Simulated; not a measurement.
Consider the energy of configuration A over configuration B. The value is E(A) − E(B).

Cell A: a layer of MoS2 (R3m), 28 atoms, hexagonal cell of 9.46 Å (77.5 Å²), symmetry P3m1 within 0.02 Å, 4.1 Å thick under 16 Å of vacuum, in-plane vectors held at the crystal's; planes from bottom to top: S9 | Mo9 | S9 | Ru, its two faces unlike (dipole correction applied); added, foreign or displaced atoms, above the top plane: Ru bound to 3 S at 2.19 Å; the host is a cell whose start was taken from, or built on, an entry of a structure database, and that this text hasn't matched to a measured one; spin state with PBE: net moment 2.0 μB a cell, k-point mesh 4×4×1.
```
CELL_PARAMETERS angstrom
      9.45957     0.00000     0.00000
     -4.72979     8.19223     0.00000
      0.00000     0.00000    20.48635
ATOMIC_POSITIONS crystal
  S  0.11483 0.22408 0.38669
  Mo 0.00018 0.99982 0.46162
  S  0.10885 0.22109 0.53901
  S  0.10918 0.55169 0.38253
  Mo 0.00018 0.33370 0.46162
  S  0.11236 0.55804 0.53632
  S  0.10918 0.89082 0.38253
  Mo 0.00367 0.66850 0.45872
  S  0.11236 0.88764 0.53632
  S  0.44699 0.22731 0.38744
  Mo 0.33150 0.99633 0.45872
  S  0.43110 0.19554 0.54330
  S  0.44699 0.55301 0.38744
  Mo 0.33498 0.33415 0.46527
  S  0.43110 0.56890 0.54330
  S  0.44831 0.89082 0.38253
  Mo 0.33150 0.66850 0.45872
  S  0.44196 0.88764 0.53632
  S  0.77592 0.22408 0.38669
  Mo 0.66630 0.99982 0.46162
  S  0.77891 0.22109 0.53901
  S  0.77269 0.55301 0.38744
  Mo 0.66585 0.33415 0.46527
  S  0.80446 0.56890 0.54330
  S  0.77592 0.88517 0.38669
  Mo 0.66585 0.66502 0.46527
  S  0.77891 0.89115 0.53901
  Ru 0.55556 0.44444 0.58171
```

Cell B: a layer of MoS2 (R3m), 28 atoms, hexagonal cell of 9.46 Å (77.5 Å²), symmetry P3m1 within 0.02 Å, 4.3 Å thick under 16 Å of vacuum, in-plane vectors held at the crystal's; planes from bottom to top: S9 | Mo9 | S9 | Ru, its two faces unlike (dipole correction applied); added, foreign or displaced atoms, above the top plane: Ru bound to 3 S at 2.23 Å; the host is a cell whose start was taken from, or built on, an entry of a structure database, and that this text hasn't matched to a measured one; spin state with PBE: parallel moments, net moment 2.0 μB a cell, k-point mesh 4×4×1.
```
CELL_PARAMETERS angstrom
      9.45957     0.00000     0.00000
     -4.72979     8.19223     0.00000
      0.00000     0.00000    20.48635
ATOMIC_POSITIONS crystal
  S  0.11498 0.22416 0.38603
  Mo 0.00097 0.99857 0.46101
  S  0.09684 0.21509 0.54221
  S  0.11070 0.55597 0.38419
  Mo 0.00097 0.33574 0.46101
  S  0.11106 0.55561 0.53810
  S  0.11070 0.88806 0.38419
  Mo 0.00000 0.66667 0.46153
  S  0.11106 0.88878 0.53810
  S  0.44251 0.22416 0.38603
  Mo 0.33093 0.99857 0.46101
  S  0.45158 0.21509 0.54221
  S  0.44251 0.55168 0.38603
  Mo 0.33333 0.33333 0.46280
  S  0.45158 0.56982 0.54221
  S  0.44465 0.88899 0.38448
  Mo 0.33093 0.66569 0.46101
  S  0.44356 0.88845 0.53727
  S  0.77768 0.22202 0.38448
  Mo 0.66667 0.00000 0.46125
  S  0.77822 0.22310 0.53727
  S  0.77861 0.55597 0.38419
  Mo 0.66810 0.33574 0.46101
  S  0.77789 0.55561 0.53810
  S  0.77768 0.88899 0.38448
  Mo 0.66810 0.66569 0.46101
  S  0.77822 0.88845 0.53727
  Ru 0.33333 0.33333 0.59590
```

Computed with an electronic-structure code (plane waves, PAW), its PAW set soft_1, cutoff 420 eV, 500 eV for r2SCAN. The structures are at rest with PBE+D3(BJ), within the held lattices; other levels are single points on them. HSE06 runs on coarser k-point meshes, mended by the PBE difference between the two meshes. Neutral cells; Fermi-Dirac smearing of at most 0.05 eV in the solids, energies taken to zero width. The lattices are those relaxed with PBE+D3(BJ), so at other levels the solids can be strained, which adds to the spread. Larger cells are relaxed from a start prepared with the learned potential CHGNet till forces fall under 0.03 eV/Å, which some starts already meet. A dispersion term (D3(BJ), or D4 for r2SCAN) was computed beside these levels and is taken off wherever the name lacks it. Static lattices, no vibrational contributions. No structure search was made; lower ones may exist. No Hubbard U is applied. Spin states are those reached from the starting moments, not proven ground states. Values are for these cell sizes.

Task: What value does PBE give?

Result: 0.66 eV for A less B, so B lies lower.

Task: List the value at the remaining levels and say how far they part.

Result: 
```csv
Level,value (eV),less PBE
r2SCAN,0.68,0.02
r2SCAN+D4,0.66,0.00
HSE06,0.71,0.05
```

The levels shown span only 0.05 eV, too little to tell them apart.

The program is an electronic-structure code.
